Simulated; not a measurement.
Unnamed-code run on YSF (P4/nmm, 6 atoms in the cell): self-consistent single point

Level of theory: PBEsol, PAW files made with PBE (plane waves; the unnamed code).

The input file:

Unnamed-code input:
```yaml
crystal:
  lattice:
    - [3.76468900, 0.00000000, 0.00000000]
    - [0.00000000, 3.76468900, 0.00000000]
    - [0.00000000, 0.00000000, 6.81165100]
  atoms:
    - { symbol: Y, position: [0.00000000, 0.50000000, 0.22723000] }
    - { symbol: Y, position: [0.50000000, 0.00000000, 0.77277000] }
    - { symbol: S, position: [0.00000000, 0.50000000, 0.64557000] }
    - { symbol: S, position: [0.50000000, 0.00000000, 0.35443000] }
    - { symbol: F, position: [0.00000000, 0.00000000, 0.00000000] }
    - { symbol: F, position: [0.50000000, 0.50000000, 0.00000000] }
kpoints:
  mp_grid: { grid: [6, 6, 4] }
hamiltonian:
  xc: pbesol
  pseudopotentials: { paw: { folder: ./paw }, kind: paw }
scf:
  occupations: { method: fixed }
output:
  forces: true
  eigenvalues: true
  stress: true
```

Output, abridged:

```
WARN basis.ecutwfc = 420 eV, the default
WARN dft: RAYON_NUM_THREADS=1 ignored (pool sized by the plan → 1); use --threads N
Pseudopotentials: kind: paw
Pseudopotential: Y, paw, valence charge 11
Pseudopotential: S, paw, valence charge 6
Pseudopotential: F, paw, valence charge 7
Crystal: 6 atoms, lattice volume = 96.541 Å³
Basis set: ecut = 420 eV, 1863 PW (Γ), exchange–correlation on 54×54×96 points (8 copies of the dense FFT grid, shifted against one another)
Bands: 30, of which v1, the nominal top of the filled ones, is band 24 counted from 1 (23 counted from 0)
Symmetry: 16 space group operations
Space group: P4/nmm (ITA 129), of the structure as read, at distance tolerance 4.6e-5 Å
k-points: 30 of 144
PAW frozen core: Y, regenerated for the run's functional, and the local potential with it
PAW frozen core: S, regenerated for the run's functional, and the local potential with it
PAW frozen core: F, regenerated for the run's functional, and the local potential with it
Initial density: superposition of atomic densities (chi_scale 0.1, normalization cell, long waves kept (reshape's long-wave potential 0.93 eV rms))
Initial wavefunctions: pseudopotential atomic-orbital guess
Eigensolver: davidson
Functional: x = pbesol(κ = 0.804, μ = 0.12345679012345678), c = pbesol(β = 0.046)
SCF iter   1: F=—  HF=-10998.423088 eV  |F-HF|=—  |Δ(HF+E_count)|=         —  Δρ=4.19e-1  dr2=2.92e2  ethr=3.10e-3  ⟨swp⟩=5.1  Hψ=3939  notcnv=0  defer=77
all-band conjugate gradients solve this SCF's bands
WARN: iter 1: σ=0 fill of 24 bands saw a band overlap (occupied 13.2238 eV > unoccupied 12.1114 eV) — on an unconverged iterate often a transient of an (band_overlap_at_count)
preconditioner: auto → Resta (q_TF=auto, 2.428 Å⁻¹)
SCF iter   2: F=—  HF=-10986.725898 eV  |F-HF|=—  |Δ(HF+E_count)|=    1.17e1  Δρ=2.78e-1  dr2=4.06e1  ethr=3.10e-3  ⟨swp⟩=4.6  Hψ=2807  notcnv=0  defer=103
SCF iter   3: F=—  HF=-10975.408688 eV  |F-HF|=—  |Δ(HF+E_count)|=    1.13e1  Δρ=9.72e-2  dr2=6.35e0  ethr=3.10e-3  ⟨swp⟩=3.8  Hψ=2417  notcnv=0  defer=102
SCF iter   4: F=—  HF=-10973.945978 eV  |F-HF|=—  |Δ(HF+E_count)|=    1.46e0  Δρ=2.71e-2  dr2=8.31e-1  ethr=3.10e-3  ⟨swp⟩=3.4  Hψ=2214  notcnv=0  defer=108
SCF iter   5: F=—  HF=-10973.788727 eV  |F-HF|=—  |Δ(HF+E_count)|=   1.57e-1  Δρ=7.74e-3  dr2=1.64e-1  ethr=1.73e-3  ⟨swp⟩=2.1  Hψ=1547  notcnv=0  defer=108
SCF iter   6: F=—  HF=-10973.759345 eV  |F-HF|=—  |Δ(HF+E_count)|=   2.94e-2  Δρ=6.07e-3  dr2=6.87e-2  ethr=3.41e-4  ⟨swp⟩=2.4  Hψ=938  notcnv=0  defer=119
SCF iter   7: F=—  HF=-10973.742538 eV  |F-HF|=—  |Δ(HF+E_count)|=   1.68e-2  Δρ=2.76e-3  dr2=1.09e-2  ethr=1.43e-4  ⟨swp⟩=3.2  Hψ=1502  notcnv=0  defer=119
SCF iter   8: F=—  HF=-10973.739168 eV  |F-HF|=—  |Δ(HF+E_count)|=   3.37e-3  Δρ=2.79e-4  dr2=1.28e-4  ethr=2.27e-5  ⟨swp⟩=2.9  Hψ=1336  notcnv=0  defer=120
SCF iter   9: F=—  HF=-10973.739213 eV  |F-HF|=—  |Δ(HF+E_count)|=   4.49e-5  Δρ=3.60e-4  dr2=2.12e-4  ethr=2.66e-7  ⟨swp⟩=2.1  Hψ=1236  notcnv=0  defer=119
SCF iter  10: F=—  HF=-10973.739148 eV  |F-HF|=—  |Δ(HF+E_count)|=   6.43e-5  Δρ=1.35e-5  dr2=1.31e-7  ethr=2.66e-7  ⟨swp⟩=2.3  Hψ=1433  notcnv=0  defer=119
SCF iter  11: F=—  HF=-10973.739125 eV  |F-HF|=—  |Δ(HF+E_count)|=   2.31e-5  Δρ=2.78e-6  dr2=7.44e-9  ethr=2.08e-10  ⟨swp⟩=13.6  Hψ=5665  notcnv=0
SCF iter  12: F=-10973.739125 eV  HF=-10973.739125 eV  |F-HF|=5.46e-10  |Δ(HF+E_count)|=  7.53e-10  Δρ=8.63e-7  dr2=7.60e-10  ethr=1.55e-11  ⟨swp⟩=2.0  Hψ=2891  notcnv=0
SCF 1 converged in 12 iterations: F = -10973.739125 eV  dr2 = 7.60e-10
SCF converged after 12 iterations
Free energy (F): -10973.739125 eV
Harris-Foulkes:  -10973.739125 eV  (|F-HF|=5.46e-10)
Internal energy: -10973.739125 eV  (E = F + TS)
E sigma→0 (E₀):  -10973.739125 eV
Fermi energy:    9.636562 eV
--- Per-component energies (eV) ---
  E_band       = -196.053718
  E_kinetic    = 1240.759297
  E_local      = -2536.226782  (includes V_loc(G=0)·N_el)
  E_nonlocal   = 297.720632
  E_hartree    = 910.397568
  E_xc         = -687.117104
  E_vxc        = -777.283631  (∫ρ·V_xc dr)
  E_paw        = -7107.031341  (= ΣΔE_a)
  E_vpaw       = -241.820920  (= ΣTr[D̂ρ^β])
  E_aug_tail   = 0.001460  (compensation charges beyond the density's cutoff)
  E_ewald      = -3092.749187
  E_core_change = 0.506331  (= ΣΔE_core)
  E_smearing   = -0.000000  (= −TS)
  E_closure    = 0.000000  (closes the sum)
  Σ components = -10973.739125   (vs F -10973.739125, Δ=0.00e0)
--- Forces (eV/Å), atoms counted from 1 ---
  atom   1  Y      0.00000000     0.00000000    -0.01733628
  atom   2  Y      0.00000000     0.00000000     0.01733628
  atom   3  S      0.00000000     0.00000000    -0.12792379
  atom   4  S      0.00000000     0.00000000     0.12792379
  atom   5  F     -0.00000000     0.00000000     0.00000000
  atom   6  F     -0.00000000     0.00000000     0.00000000
  max |Σ_I F_I| component: 1.08e-19 eV/Å
--- Stress (GPa, compression-positive) ---
       -2.272190       0.000000       0.000000
        0.000000      -2.272190       0.000000
        0.000000       0.000000      -2.225633
  P = ⅓ Tr σ = -2.2567 GPa (-22.567 kbar)
  The stress holds the Pulay correction. Without it, at fixed plane waves, as pw.x and ABINIT print it: P = -2.4175 GPa
--- Band table (eV; the first three rows and the last of 30) ---
  k-point 0: bands = ["-32.1889", "-32.1707", "-14.9002", "-13.7850", "-12.1603", "-12.1453", "-12.1453", "-12.0944", "-12.0944", "-11.6776", "-2.4165", "-1.5031", "3.2850", "3.2850", "3.7009", "3.8381", "5.1156", "5.1156", "6.6217", "7.9491", [...]
  k-point 1: bands = ["-32.1879", "-32.1718", "-14.8982", "-13.7850", "-12.1961", "-12.1417", "-12.1417", "-12.0980", "-12.0980", "-11.6405", "-2.4810", "-1.4111", "3.2867", "3.2867", "3.5777", "3.8337", "5.1028", "5.1028", "6.8376", "7.9964", [...]
  k-point 2: bands = ["-32.1867", "-32.1729", "-14.8961", "-13.7850", "-12.2278", "-12.1373", "-12.1373", "-12.1025", "-12.1025", "-11.6075", "-2.5369", "-1.3265", "3.2887", "3.2887", "3.4597", "3.8292", "5.0903", "5.0903", "7.1140", "8.0458", [...]
  k-point 29: bands = ["-32.1497", "-32.1497", "-14.5571", "-14.5571", "-12.3123", "-12.3123", "-12.2008", "-12.2008", "-11.7400", "-11.7400", "-1.5063", "-1.5063", "2.8582", "2.8582", "4.0397", "4.0397", "5.3510", "5.3510", "6.0196", "6.0196", [...]
```

The run converged in 12 iterations.

The starting cell comes from a database of computed structures (which also holds hypothetical and non-ambient phases and stackings), without a prior relaxation at this level. Its lattice was rescaled by a random factor within 2.5 % of one. The unnamed code's pressure includes its estimate of the finite-basis (Pulay) stress.
